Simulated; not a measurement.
Cell and atoms of amorphous Si30N42 on fcc Rh (111): The first 48 atoms are the crystal; the cell repeats, so the film has two interfaces. The lateral cell is the crystal's; the film's thickness and make-up were set by hand, and it can trade atoms with the crystal's faces. No test for moments was run.

The film was packed at random, melted and quenched on the CHGNet potential while the crystal's atoms were held, annealed with the faces free, and all was then relaxed with DFT. N atoms were pushed apart under 1.9 Å during the dynamics, to hinder bonds among them. The hot cell started wider than the set density and was brought back towards it in steps. It is the lowest in DFT energy of 8 quenches. It is a model cell: composition and starting density were chosen by hand. No dispersion term was used.

```yaml
crystal:
  lattice:
    - [8.12466, 0.00000, 0.00000]
    - [0.00000, 9.38155, 0.00000]
    - [0.00000, 0.00000, 20.14293]
  atoms:
    - { symbol: Rh, position: [0.99139, 0.16100, 0.01525] }
    - { symbol: Rh, position: [0.16198, 0.40383, 0.01330] }
    - { symbol: Rh, position: [0.00267, 0.66065, 0.01901] }
    - { symbol: Rh, position: [0.15925, 0.91577, 0.01359] }
    - { symbol: Rh, position: [0.33261, 0.16384, 0.01820] }
    - { symbol: Rh, position: [0.49514, 0.41272, 0.02001] }
    - { symbol: Rh, position: [0.33118, 0.66156, 0.98949] }
    - { symbol: Rh, position: [0.48711, 0.91729, 0.02092] }
    - { symbol: Rh, position: [0.65981, 0.16563, 0.01940] }
    - { symbol: Rh, position: [0.82803, 0.42151, 0.00740] }
    - { symbol: Rh, position: [0.65860, 0.66377, 0.02404] }
    - { symbol: Rh, position: [0.82444, 0.91391, 0.02092] }
    - { symbol: Rh, position: [0.16113, 0.08312, 0.12533] }
    - { symbol: Rh, position: [0.99778, 0.33025, 0.12316] }
    - { symbol: Rh, position: [0.16960, 0.58034, 0.12422] }
    - { symbol: Rh, position: [0.99739, 0.83151, 0.12537] }
    - { symbol: Rh, position: [0.49999, 0.08467, 0.12890] }
    - { symbol: Rh, position: [0.33130, 0.33131, 0.12645] }
    - { symbol: Rh, position: [0.49548, 0.58104, 0.12820] }
    - { symbol: Rh, position: [0.32926, 0.83106, 0.12577] }
    - { symbol: Rh, position: [0.83130, 0.08291, 0.12907] }
    - { symbol: Rh, position: [0.67111, 0.33324, 0.12256] }
    - { symbol: Rh, position: [0.83506, 0.57979, 0.12509] }
    - { symbol: Rh, position: [0.66191, 0.83084, 0.12987] }
    - { symbol: Rh, position: [0.99716, 0.99928, 0.23508] }
    - { symbol: Rh, position: [0.16426, 0.24979, 0.23395] }
    - { symbol: Rh, position: [0.99782, 0.49814, 0.23457] }
    - { symbol: Rh, position: [0.16607, 0.74642, 0.23785] }
    - { symbol: Rh, position: [0.33367, 0.99865, 0.23142] }
    - { symbol: Rh, position: [0.50428, 0.25127, 0.23533] }
    - { symbol: Rh, position: [0.33059, 0.49956, 0.23489] }
    - { symbol: Rh, position: [0.49650, 0.74676, 0.23792] }
    - { symbol: Rh, position: [0.66156, 0.00254, 0.23768] }
    - { symbol: Rh, position: [0.83330, 0.24919, 0.23591] }
    - { symbol: Rh, position: [0.66720, 0.49666, 0.23474] }
    - { symbol: Rh, position: [0.83371, 0.74894, 0.23411] }
    - { symbol: Rh, position: [0.00103, 0.17395, 0.36364] }
    - { symbol: Rh, position: [0.16364, 0.41729, 0.34123] }
    - { symbol: Rh, position: [0.99575, 0.66673, 0.34764] }
    - { symbol: Rh, position: [0.16573, 0.92078, 0.34282] }
    - { symbol: Rh, position: [0.33571, 0.16876, 0.33978] }
    - { symbol: Rh, position: [0.49387, 0.41540, 0.34225] }
    - { symbol: Rh, position: [0.31896, 0.65454, 0.35311] }
    - { symbol: Rh, position: [0.49634, 0.91449, 0.34459] }
    - { symbol: Rh, position: [0.66572, 0.16801, 0.36065] }
    - { symbol: Rh, position: [0.83018, 0.41697, 0.34763] }
    - { symbol: Rh, position: [0.66591, 0.66107, 0.34488] }
    - { symbol: Rh, position: [0.82398, 0.91498, 0.34075] }
    - { symbol: Si, position: [0.28675, 0.04075, 0.64452] }
    - { symbol: Si, position: [0.41825, 0.73765, 0.64804] }
    - { symbol: Si, position: [0.91695, 0.88645, 0.79294] }
    - { symbol: Si, position: [0.32032, 0.97981, 0.81046] }
    - { symbol: Si, position: [0.51643, 0.40085, 0.79039] }
    - { symbol: Si, position: [0.13176, 0.39247, 0.74392] }
    - { symbol: Si, position: [0.45074, 0.20784, 0.71419] }
    - { symbol: Si, position: [0.90153, 0.05064, 0.60310] }
    - { symbol: Si, position: [0.61172, 0.82786, 0.89698] }
    - { symbol: Si, position: [0.12671, 0.29376, 0.59226] }
    - { symbol: Si, position: [0.80357, 0.28317, 0.51024] }
    - { symbol: Si, position: [0.80878, 0.75623, 0.65987] }
    - { symbol: Si, position: [0.29610, 0.54822, 0.53411] }
    - { symbol: Si, position: [0.08775, 0.21015, 0.85949] }
    - { symbol: Si, position: [0.53174, 0.70153, 0.44792] }
    - { symbol: Si, position: [0.13483, 0.70553, 0.76308] }
    - { symbol: Si, position: [0.97560, 0.51036, 0.60255] }
    - { symbol: Si, position: [0.65231, 0.02317, 0.47074] }
    - { symbol: Si, position: [0.46147, 0.25883, 0.55424] }
    - { symbol: Si, position: [0.36286, 0.27127, 0.91337] }
    - { symbol: Si, position: [0.80528, 0.03206, 0.88675] }
    - { symbol: Si, position: [0.64599, 0.55320, 0.55948] }
    - { symbol: Si, position: [0.64555, 0.51876, 0.88634] }
    - { symbol: Si, position: [0.00892, 0.83712, 0.43468] }
    - { symbol: Si, position: [0.51529, 0.72428, 0.76566] }
    - { symbol: Si, position: [0.31520, 0.99338, 0.47004] }
    - { symbol: Si, position: [0.82233, 0.18316, 0.74506] }
    - { symbol: Si, position: [0.05490, 0.82451, 0.91404] }
    - { symbol: Si, position: [0.11160, 0.81082, 0.57278] }
    - { symbol: Si, position: [0.04520, 0.50684, 0.88034] }
    - { symbol: N, position: [0.35064, 0.60830, 0.45593] }
    - { symbol: N, position: [0.28614, 0.12774, 0.86066] }
    - { symbol: N, position: [0.80693, 0.03995, 0.80058] }
    - { symbol: N, position: [0.13351, 0.86395, 0.82146] }
    - { symbol: N, position: [0.32454, 0.69950, 0.72558] }
    - { symbol: N, position: [0.69767, 0.64949, 0.49089] }
    - { symbol: N, position: [0.11720, 0.62754, 0.56726] }
    - { symbol: N, position: [0.84447, 0.47526, 0.90363] }
    - { symbol: N, position: [0.43360, 0.17535, 0.63098] }
    - { symbol: N, position: [0.62888, 0.36949, 0.53997] }
    - { symbol: N, position: [0.94467, 0.76872, 0.72931] }
    - { symbol: N, position: [0.11991, 0.65091, 0.92606] }
    - { symbol: N, position: [0.08139, 0.40879, 0.66152] }
    - { symbol: N, position: [0.28854, 0.36396, 0.54654] }
    - { symbol: N, position: [0.00842, 0.26012, 0.78164] }
    - { symbol: N, position: [0.49280, 0.88767, 0.44978] }
    - { symbol: N, position: [0.19983, 0.08464, 0.40805] }
    - { symbol: N, position: [0.60572, 0.78041, 0.68914] }
    - { symbol: N, position: [0.11482, 0.11294, 0.60353] }
    - { symbol: N, position: [0.84495, 0.83166, 0.87324] }
    - { symbol: N, position: [0.48673, 0.85726, 0.82731] }
    - { symbol: N, position: [0.63107, 0.27049, 0.75116] }
    - { symbol: N, position: [0.33714, 0.04779, 0.73064] }
    - { symbol: N, position: [0.34108, 0.35413, 0.74793] }
    - { symbol: N, position: [0.82196, 0.11178, 0.67154] }
    - { symbol: N, position: [0.56403, 0.66414, 0.93099] }
    - { symbol: N, position: [0.79447, 0.58847, 0.62245] }
    - { symbol: N, position: [0.91867, 0.86355, 0.60264] }
    - { symbol: N, position: [0.45321, 0.60885, 0.58898] }
    - { symbol: N, position: [0.96110, 0.36566, 0.54894] }
    - { symbol: N, position: [0.51706, 0.36966, 0.87666] }
    - { symbol: N, position: [0.14681, 0.88723, 0.49663] }
    - { symbol: N, position: [0.59769, 0.57182, 0.80130] }
    - { symbol: N, position: [0.95329, 0.13653, 0.91468] }
    - { symbol: N, position: [0.46108, 0.11220, 0.50191] }
    - { symbol: N, position: [0.09364, 0.54177, 0.79657] }
    - { symbol: N, position: [0.28967, 0.86831, 0.61608] }
    - { symbol: N, position: [0.79126, 0.10421, 0.53071] }
    - { symbol: N, position: [0.64510, 0.98931, 0.93959] }
    - { symbol: N, position: [0.81738, 0.91389, 0.43877] }
    - { symbol: N, position: [0.82380, 0.27480, 0.41964] }
    - { symbol: N, position: [0.16630, 0.36087, 0.90265] }
```

All values below come from PBE, scalar-relativistic without spin-orbit coupling (plane waves to 420 eV, PAW). Sampling: a 3×3×1 Γ-centred mesh; Fermi-Dirac width 0.1 eV; no spin polarisation. On the 2D mesh stress components reach 2.9 GPa and force components 0.09 eV/Å. The crystal spans z = 19.9 to 7.3 Å across the cell's face (c = 20.1 Å).

Cooling (nominally 290 K/ps over its main leg) ran many orders faster than in experiment, which tends to leave more defects and strain. A cell of this size samples the disorder only roughly.

log10 of the states by slice (weights in the atoms' Voronoi cells, binned by the atoms' height, so slices without atoms are blank; states per eV and 1 Å slice, plus 0.01; Gaussian width 0.15 eV), x = z in Å, y = E - EF in eV:

```
|70707075666676776774|
|70707075666676777774|
|70707075666676777774|
|70707065665566666663|
|70707065555565666664|
|70707075654455566664|
|70707065654444566664|
|70707075654444565664|
|70707075654333454554|
|70707065553232344554|
|70707065543221233454|
|70707075543221123454|
|70707075643221123454|
|70707076653221223454|
|70707076644221223464|
|80808087654221233465|
|90909087654221233466|
|90909097654221123466|
|90909097654322222466|
|90909097654333233466|
|90909097665346343566|
|90909097665467444566|
|90909097666467544566|
|90909097677556544566|
|90909097677566655676|
|90909097677676766676|
|90909098677676766676|
|90909097677676776676|
|90909097677676777676|
|90909098667676777776|
|90909098667676777776|
|90909097667676767676|
|90909097667676767776|
|90909087667676767775|
|90909097767676766775|
|90909097767676766775|
|90909097767676777775|
|90909097767776777775|
|90909097767776777775|
|90909087767676777775|
|80909086767776777775|
|80909086767776777774|
|70808076767776777774|
|70707076767676777774|
```
Scale: ten equal steps from -2.000 (start of '0') to 1.407 (end of '9'), in the order '0123456789'; x runs from 0.504 to 19.6, y from -6.00 (bottom) to 4.75 (top).

The crystal has no gap. Summed from the Fermi level, the states in the middle of the film pass 0.03 per atom as follows. Filled states set in 0.4 eV below the Fermi level and empty ones 2.8 eV above. These are onsets in a thin model, which defect states and tails from the crystal can set; they aren't measured barriers. The first filled states in the film are gap states: its filled states pass 0.2 per atom only at -1.4 eV. Semilocal gaps of insulators fall short by up to several eV, and these onsets with them.
